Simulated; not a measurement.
Interstitial N in 7 metals

The solution energy is E(metal + N) − E(metal) − E(½ N2); a negative value means that the atom would rather dissolve than stay in that reference.

All values below come from PBE, PAW (plane waves to 420 eV). Neutral supercells at the host's relaxed lattice constants (Ag 32 sites, 6×6×6 shifted k-points, Al 108 sites, 4×4×4 shifted k-points, Mo 54 sites, 4×4×4 shifted k-points, Nb 54 sites, 4×4×4 shifted k-points, Ru 48 sites, 4×4×4 shifted k-points, Ta 54 sites, 4×4×4 shifted k-points, W 54 sites, 4×4×4 shifted k-points), energies extrapolated to zero smearing, cell size and k-points not converged, no vibrational terms, no spin–orbit coupling. The fixed cell raises the energies of interstitial N in Mo, interstitial N in Nb, interstitial N in Ta, interstitial N in W (neighbours pushed by over 0.15 Å), by an amount not measured here. For hcp Ru the perfect cell wasn't shown at rest on the coarser mesh used for relaxing, though symmetry fixes its atoms; the effect on the energies wasn't measured. The defect cells aren't spin-polarised. The relaxations kept the symmetry of the starting sites, so a site may be a saddle.

```tsv
metal	lattice	site started at (the lower of those run)	solution energy (eV)	other start, energy above (eV)	nearest atom (Å)	largest move of a metal atom (Å)
Ag	fcc	octahedral	3.45	tetrahedral, +0.44	Ag 2.21	0.14
Al	fcc	tetrahedral	-0.83	octahedral, +0.83	Al 1.88	0.12
Mo	bcc	octahedral	0.75	tetrahedral, +0.71	Mo 1.92	0.34
Nb	bcc	octahedral	-2.33	tetrahedral, +1.33	Nb 2.03	0.37
Ru	hcp	octahedral	1.95	tetrahedral, +0.24	Ru 2.01	0.12
Ta	bcc	octahedral	-2.50	tetrahedral, +1.43	Ta 2.02	0.36
W	bcc	octahedral	1.53	tetrahedral, +0.64	W 1.92	0.32
```

N dissolves most readily in Ta and least in Ag, a spread of 5.95 eV; it is exothermic in Ta, Nb, Al. Means by lattice, over few metals: bcc -0.64 eV (4), fcc 1.31 eV (2), hcp 1.95 eV (1).

Question: An fcc lattice has twice as many tetrahedral holes as octahedral ones. Taking both as minima, with vibrational entropy left out, how many N atoms sit in tetrahedral holes of Ag for each one in a octahedral hole at 500 K?

Answer: The ratio is the ratio of sites times the Boltzmann factor: 2.0 × exp(−0.44 eV / (0.0431 eV)) = 7.3 × 10^−5.
